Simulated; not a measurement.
Worked example: self-consistent single point of CuPd₃ (I4/mmm, 4 atoms in the cell) in the unnamed code.

Computed with PBEsol with spin-orbit coupling, PAW files made with PBE (plane waves; the unnamed code).

```
CELL_PARAMETERS angstrom
     -1.92514     1.92514     3.95287
      1.92514    -1.92514     3.95287
      1.92514     1.92514    -3.95287
ATOMIC_POSITIONS crystal
  Cu 0.00000 0.00000 0.00000
  Pd 0.75000 0.25000 0.50000
  Pd 0.25000 0.75000 0.50000
  Pd 0.50000 0.50000 0.00000
```

Reference input (self-consistent single point, DFT, PBEsol, plane waves, PAW files made with PBE): kpoints.mp_grid.grid = 10 10 10; hamiltonian.xc = pbesol; hamiltonian.pseudopotentials = {kind: paw} (an earlier, softer set of the program's PAW files); scf.occupations.method = fermi_dirac; scf.occupations.width = 0.01 Ry. This run's input differs from it in these lines:

Unnamed-code input:
```diff
@@ -14,3 +14,6 @@
   xc: pbesol
-  pseudopotentials: { paw: { folder: ./paw }, kind: paw }
+  pseudopotentials: { paw: { folder: ./paw }, kind: paw_fr }
+magnetization:
+  noncollinear: true
+  spin_orbit: true
 scf:
```

Output (repeated stretches shortened):

```
SCF iter   1: F=—  HF=-27322.378307 eV  |F-HF|=—  |Δ(HF+E_count)|=         —  Δρ=2.08e-1  dr2=3.20e1  dr2_m=0.00e0 (ungated)  ethr=3.10e-3  |M|=0.00e0 ∫|m|=0.00e0 μB  |m|>n=0.0e0 m-floor=0.0e0 τ_xc=0.0e0  β_m=0.30  ⟨swp⟩=6.8  Hψ=21272  notcnv=0  defer=182
all-band conjugate gradients solve this SCF's bands
preconditioner: auto → Kerker (q_TF=auto, 2.830 Å⁻¹)
spin=Noncollinear: Kerker preconditioning applied to the charge; magnetization (m_x, m_y, m_z) channels mix plain (no charge-response kernel on spin).
   [... lines left out ...]
SCF iter  11: F=—  HF=-27315.609328 eV  |F-HF|=—  |Δ(HF+E_count)|=   7.38e-7  Δρ=2.90e-5  dr2=4.91e-7  dr2_m=0.00e0 (ungated)  ethr=1.15e-8  |M|=0.00e0 ∫|m|=0.00e0 μB  |m|>n=0.0e0 m-floor=0.0e0 τ_xc=0.0e0  β_m=0.99  ⟨swp⟩=1.4  Hψ=4652  notcnv=0  defer=442
SCF iter  12: F=-27315.609328 eV  HF=-27315.609328 eV  |F-HF|=4.36e-8  |Δ(HF+E_count)|=   4.75e-8  Δρ=8.14e-6  dr2=4.28e-8  dr2_m=0.00e0 (ungated)  ethr=1.37e-10  |M|=0.00e0 ∫|m|=0.00e0 μB  |m|>n=0.0e0 m-floor=0.0e0 τ_xc=0.0e0  ⟨swp⟩=9.2  Hψ=16757  notcnv=0
SCF 1 converged in 12 iterations: F = -27315.609328 eV  dr2 = 4.28e-8
Magnetization: |M| = 0.0000 μB,  M = (+0.0000, +0.0000, +0.0000) μB
Absolute magnetization: 0.0000 μB (∫|m|)
  site 0: m = (+0.0000, +0.0000, +0.0000) μB, |m| = 0.0000 μB  (R = 1.12 Å)
  site 1: m = (+0.0000, +0.0000, +0.0000) μB, |m| = 0.0000 μB  (R = 1.12 Å)
  site 2: m = (+0.0000, +0.0000, +0.0000) μB, |m| = 0.0000 μB  (R = 1.12 Å)
  site 3: m = (+0.0000, +0.0000, +0.0000) μB, |m| = 0.0000 μB  (R = 1.12 Å)
Free energy (F): -27315.609328 eV
Internal energy: -27315.333792 eV  (E = F + TS)
E sigma→0 (E₀):  -27315.471560 eV
Entropy (-TS):   -0.275536 eV (-68.884 meV/atom)
Fermi energy:    17.676613 eV
--- Forces (eV/Å), atoms counted from 1 ---
  atom   1  Cu    -0.00000000    -0.00000000    -0.00000000
   [... zero for the other atoms too ...]
--- Stress (GPa, compression-positive) ---
       -8.708408       0.000000      -0.000000
        0.000000      -8.708408       0.000000
       -0.000000       0.000000      -9.944079
  P = ⅓ Tr σ = -9.1203 GPa (-91.203 kbar)
  The stress holds the Pulay correction. Without it, at fixed plane waves, as pw.x and ABINIT print it: P = -9.2481 GPa
```

The run converged in 12 iterations. No starting moments were set, so the exchange–correlation magnetic field was held at zero: the zero moments are imposed and don't test for magnetism. Against the reference run the pressure moves little (-9.16 to -9.12 GPa).

The starting cell comes from a database of computed structures (which also holds hypothetical and non-ambient phases and stackings), without a prior relaxation at this level. Its lattice was rescaled by a random factor within 2.5 % of one. With a pressure of about -9 GPa the cell is away from its equilibrium volume at this level. The unnamed code's pressure includes its estimate of the finite-basis (Pulay) stress.

Cost on one core of a shared machine: roughly 2 min.
